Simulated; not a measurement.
CsSnBr₃ (Pm-3m, No. 221, 5 atoms in the cell; start mp-27214) was calculated with r²SCAN0 (PAW).

Run with plane-wave cutoff 520 eV, 4×4×4 k mesh, Fermi–Dirac smearing 0.01 eV, scalar-relativistic PAW data made under PBE.

Cell (relaxed at this level):

```cif
data_Br3CsSn
_chemical_formula_sum 'Cs1 Sn1 Br3'
_space_group_name_H-M_alt 'P 1'
_space_group_IT_number 1
_cell_length_a 5.83287
_cell_length_b 5.83287
_cell_length_c 5.83287
_cell_angle_alpha 90.000
_cell_angle_beta 90.000
_cell_angle_gamma 90.000
loop_
_space_group_symop_operation_xyz
  'x, y, z'
loop_
_atom_site_label
_atom_site_type_symbol
_atom_site_fract_x
_atom_site_fract_y
_atom_site_fract_z
_atom_site_occupancy
Cs1 Cs 0.00000 0.00000 0.00000 1
Sn1 Sn 0.50000 0.50000 0.50000 1
Br1 Br 0.50000 0.00000 0.50000 1
Br2 Br 0.00000 0.50000 0.50000 1
Br3 Br 0.50000 0.50000 0.00000 1
```

Problem. Predict the band gap and direct gap at Γ.

Solution. 
band gap: 1.64 eV (on the SCF k mesh)
direct gap at Γ: 7.32 eV

Note: the relaxation could not lower the start's symmetry, so the cell can be a saddle point above a distorted one.

Spin–orbit coupling is not included.

The computed numbers hold no vibrational or temperature effects.

A start named mp-… is a Materials Project structure, which need not be a measured phase.
